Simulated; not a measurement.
This concerns the formation energy of the neutral V_C in NbC (rock salt, Fm-3m). Reaction: 32 NbC (rock salt) → cell A + C (graphite).

Cell A: a supercell of 64 sites of NbC (rock salt, Fm-3m) with one empty C site amid 6 Nb; spin state with PBE: run without spin, k-point mesh 3×3×3.
```yaml
crystal:
  lattice:
    - [8.89936, 0.00000, 0.00000]
    - [0.00000, 8.89936, 0.00000]
    - [0.00000, 0.00000, 8.89936]
  atoms:
    - { symbol: Nb, position: [0.99615, 0.00000, 0.00000] }
    - { symbol: Nb, position: [0.00513, 0.25513, 0.24487] }
    - { symbol: Nb, position: [0.25000, 0.00000, 0.25385] }
    - { symbol: Nb, position: [0.25000, 0.23724, 0.00000] }
    - { symbol: C, position: [0.25000, 0.00000, 0.00000] }
    - { symbol: C, position: [0.25000, 0.24967, 0.25033] }
    - { symbol: C, position: [0.99877, 0.00000, 0.25123] }
    - { symbol: C, position: [0.99967, 0.24967, 0.00000] }
    - { symbol: Nb, position: [0.00392, 0.00000, 0.50000] }
    - { symbol: Nb, position: [0.00513, 0.25513, 0.75513] }
    - { symbol: Nb, position: [0.25000, 0.00000, 0.74615] }
    - { symbol: Nb, position: [0.25000, 0.24615, 0.50000] }
    - { symbol: C, position: [0.25000, 0.00000, 0.50000] }
    - { symbol: C, position: [0.25000, 0.24967, 0.74967] }
    - { symbol: C, position: [0.99877, 0.00000, 0.74877] }
    - { symbol: C, position: [0.99877, 0.24877, 0.50000] }
    - { symbol: Nb, position: [0.98724, 0.50000, 0.00000] }
    - { symbol: Nb, position: [0.00513, 0.74487, 0.24487] }
    - { symbol: Nb, position: [0.25000, 0.50000, 0.26276] }
    - { symbol: Nb, position: [0.25000, 0.76276, 0.00000] }
    - { symbol: C, position: [0.25000, 0.75033, 0.25033] }
    - { symbol: C, position: [0.99967, 0.50000, 0.25033] }
    - { symbol: C, position: [0.99967, 0.75033, 0.00000] }
    - { symbol: Nb, position: [0.99615, 0.50000, 0.50000] }
    - { symbol: Nb, position: [0.00513, 0.74487, 0.75513] }
    - { symbol: Nb, position: [0.25000, 0.50000, 0.73724] }
    - { symbol: Nb, position: [0.25000, 0.75385, 0.50000] }
    - { symbol: C, position: [0.25000, 0.50000, 0.50000] }
    - { symbol: C, position: [0.25000, 0.75033, 0.74967] }
    - { symbol: C, position: [0.99967, 0.50000, 0.74967] }
    - { symbol: C, position: [0.99877, 0.75123, 0.50000] }
    - { symbol: Nb, position: [0.50385, 0.00000, 0.00000] }
    - { symbol: Nb, position: [0.49487, 0.25513, 0.24487] }
    - { symbol: Nb, position: [0.75000, 0.00000, 0.24608] }
    - { symbol: Nb, position: [0.75000, 0.24615, 0.00000] }
    - { symbol: C, position: [0.75000, 0.00000, 0.00000] }
    - { symbol: C, position: [0.75000, 0.24877, 0.25123] }
    - { symbol: C, position: [0.50123, 0.00000, 0.25123] }
    - { symbol: C, position: [0.50033, 0.24967, 0.00000] }
    - { symbol: Nb, position: [0.49608, 0.00000, 0.50000] }
    - { symbol: Nb, position: [0.49487, 0.25513, 0.75513] }
    - { symbol: Nb, position: [0.75000, 0.00000, 0.75392] }
    - { symbol: Nb, position: [0.75000, 0.25392, 0.50000] }
    - { symbol: C, position: [0.75000, 0.00000, 0.50000] }
    - { symbol: C, position: [0.75000, 0.24877, 0.74877] }
    - { symbol: C, position: [0.50123, 0.00000, 0.74877] }
    - { symbol: C, position: [0.50123, 0.24877, 0.50000] }
    - { symbol: Nb, position: [0.51276, 0.50000, 0.00000] }
    - { symbol: Nb, position: [0.49487, 0.74487, 0.24487] }
    - { symbol: Nb, position: [0.75000, 0.50000, 0.25385] }
    - { symbol: Nb, position: [0.75000, 0.75385, 0.00000] }
    - { symbol: C, position: [0.75000, 0.50000, 0.00000] }
    - { symbol: C, position: [0.75000, 0.75123, 0.25123] }
    - { symbol: C, position: [0.50033, 0.50000, 0.25033] }
    - { symbol: C, position: [0.50033, 0.75033, 0.00000] }
    - { symbol: Nb, position: [0.50385, 0.50000, 0.50000] }
    - { symbol: Nb, position: [0.49487, 0.74487, 0.75513] }
    - { symbol: Nb, position: [0.75000, 0.50000, 0.74615] }
    - { symbol: Nb, position: [0.75000, 0.74608, 0.50000] }
    - { symbol: C, position: [0.75000, 0.50000, 0.50000] }
    - { symbol: C, position: [0.75000, 0.75123, 0.74877] }
    - { symbol: C, position: [0.50033, 0.50000, 0.74967] }
    - { symbol: C, position: [0.50123, 0.75123, 0.50000] }
```

Reference: C (graphite, P6₃/mmc), 4 atoms in the cell, k-point mesh 18×18×6 on the run's own vectors. Conventional cell: a = b = 2.465 Å, c = 6.741 Å, α = β = 90.00°, γ = 120.00°.

Reference: NbC (rock salt, Fm-3m), 64 atoms in the cell, a perfect crystal on lattice vectors that match the other cells'; spin state with PBE: run without spin, k-point mesh 3×3×3 on the run's own vectors.

Plane-wave PAW calculations with the program, its PAW set soft_1, cutoff 420 eV. The structures are at rest with PBE+D3(BJ), within the held lattices; other levels are single points on them. Neutral cells; Fermi-Dirac smearing of at most 0.05 eV in the solids, energies taken to zero width. The lattices are those relaxed with PBE+D3(BJ), so at other levels the solids can be strained, which adds to the spread. Larger cells are relaxed from a start prepared with the learned potential CHGNet, on a coarser mesh till forces fall under 0.03 eV/Å, which some starts already meet. A dispersion term (D3(BJ), or D4 for r2SCAN) was computed beside these levels and is taken off wherever the name lacks it. No zero-point or thermal terms. Cells are local rest points, mostly with their start's symmetry. Values are for these cell sizes. Mesh and cell size may move defect energies by 0.1 eV or more. The value holds for the reservoirs listed; other chemical potentials shift it. Cell A has symmetry Pm-3m and got no random move, so less symmetric positions, which may lie lower, weren't tried.

Predict the value from PBE+D3(BJ).

-0.43 eV, for 32 NbC (rock salt) → cell A + C (graphite).

List the value at the remaining levels and say how far they part.


```csv
Functional,value (eV),less PBE+D3(BJ)
PBE,-0.72,-0.29
```

The levels span 0.29 eV, from PBE (-0.72) to PBE+D3(BJ) (-0.43).
